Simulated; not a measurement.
System: Cd vacancy in CdWO4 (P2/c) (charge state -2). These are PBE, PAW (plane waves to 420 eV) values and carry that method's errors.

96-site cell at the relaxed PBE lattice, the Γ point alone, smearing 0.01 eV, spin-restricted, no finite-size correction. No zero-point or tunnelling terms. Spin-orbit coupling is left out. The charge state is imposed; whether it is stable for some Fermi level was not computed. Forms of the defect that were not tried may lie lower.

Barriers: single points on a 2×2×2 k-point mesh shifted by half a step at the bands' geometries.

Relaxed starting cell (atoms counted from 1):

```
Cd15W16O64
1.0
   10.15793     0.00000     0.00271
    0.00000    12.02344     0.00000
   -0.21258     0.00000    10.23070
Cd W O
15 16 64
Direct
  0.25011   0.34837   0.87479
  0.25000   0.84450   0.37476
  0.25004   0.84253   0.87475
  0.75015   0.34696   0.37481
  0.75021   0.35386   0.87480
  0.75007   0.84324   0.37476
  0.75004   0.84835   0.87476
  0.24938   0.16383   0.13603
  0.25100   0.16386   0.61365
  0.24880   0.65103   0.12497
  0.25139   0.65101   0.62445
  0.74954   0.15607   0.12099
  0.75083   0.15612   0.62871
  0.75167   0.65350   0.12597
  0.74851   0.65352   0.62348
  0.99556   0.08661   0.37302
  0.00383   0.08843   0.87334
  0.00042   0.58601   0.37549
  0.99675   0.58854   0.87301
  0.50484   0.08654   0.37661
  0.49660   0.08842   0.87625
  0.49976   0.58599   0.37402
  0.50345   0.58850   0.87647
  0.00157   0.41058   0.12576
  0.00453   0.41326   0.62118
  0.00041   0.91225   0.12300
  0.99944   0.91203   0.62371
  0.49583   0.41325   0.12834
  0.49879   0.41056   0.62384
  0.50058   0.91201   0.12584
  0.49958   0.91226   0.62651
  0.39949   0.05004   0.02801
  0.40182   0.04700   0.52640
  0.39935   0.54888   0.02616
  0.40406   0.54852   0.52870
  0.90085   0.04747   0.02330
  0.89588   0.04518   0.52386
  0.89628   0.54982   0.02039
  0.89503   0.54997   0.52395
  0.09719   0.45586   0.47622
  0.09963   0.45260   0.97504
  0.09771   0.94916   0.47220
  0.10051   0.95099   0.97173
  0.59999   0.45187   0.47266
  0.59904   0.45557   0.97578
  0.60216   0.94876   0.47702
  0.60031   0.95274   0.97571
  0.09838   0.04705   0.22327
  0.10079   0.05009   0.72159
  0.09622   0.54854   0.22083
  0.10093   0.54890   0.72334
  0.60435   0.04511   0.22578
  0.59941   0.04746   0.72629
  0.60522   0.54994   0.22557
  0.60399   0.54977   0.72909
  0.40310   0.45582   0.27328
  0.40066   0.45253   0.77457
  0.40245   0.94898   0.27737
  0.39968   0.95093   0.77781
  0.90032   0.45187   0.27698
  0.90128   0.45559   0.77371
  0.89793   0.94878   0.27240
  0.89981   0.95275   0.77379
  0.38734   0.17726   0.30588
  0.37681   0.18147   0.80578
  0.37796   0.68181   0.30838
  0.37965   0.68160   0.80842
  0.87494   0.18156   0.30491
  0.88195   0.18337   0.80854
  0.88064   0.68339   0.30881
  0.87989   0.68653   0.80531
  0.11361   0.31206   0.18660
  0.12229   0.31810   0.69447
  0.12189   0.81760   0.18985
  0.12108   0.81834   0.69175
  0.61901   0.31827   0.19259
  0.62607   0.32057   0.69335
  0.62097   0.81598   0.19101
  0.61990   0.81673   0.69380
  0.11291   0.17742   0.44385
  0.12356   0.18146   0.94388
  0.12230   0.68184   0.44107
  0.12058   0.68167   0.94104
  0.62535   0.18153   0.44475
  0.61837   0.18337   0.94117
  0.61958   0.68337   0.44064
  0.62035   0.68649   0.94409
  0.37806   0.31808   0.05504
  0.38669   0.31206   0.56305
  0.37911   0.81819   0.05776
  0.37823   0.81753   0.55965
  0.87420   0.32063   0.05634
  0.88134   0.31829   0.55693
  0.88026   0.81665   0.05562
  0.87924   0.81593   0.55845
```
Cell charge -2.

End state 1 differs by these moves (Å; atoms that move under 0.08 Å are left out):

```csv
atom,element,Δx,Δy,Δz
1,Cd,-0.01,-0.15,0.12
5,Cd,0.00,-0.12,-0.04
8,Cd,-0.03,2.07,2.33
9,Cd,-0.01,-0.15,0.11
13,Cd,0.00,-0.12,-0.04
16,W,0.10,0.00,-0.02
28,W,0.10,0.00,-0.02
32,O,0.04,-0.07,-0.05
40,O,0.04,-0.07,-0.05
64,O,0.00,0.13,0.07
69,O,-0.07,-0.05,-0.02
72,O,0.00,0.12,0.07
77,O,-0.07,-0.05,-0.02
80,O,0.10,0.05,0.01
81,O,-0.10,0.08,-0.07
88,O,0.10,0.05,0.01
89,O,-0.09,0.08,-0.07
```

**Question.** Give the forward and backward barriers to end state 1 at the level PBE, PAW.

**Answer.** forward 0.91 eV, backward 0.91 eV; at the saddle point atom 8 has neighbours 2 O at 2.01, 2 O at 2.46 Å. The saddle point's order was not checked, and it lies on a symmetry element of the cell, where a band can be held.
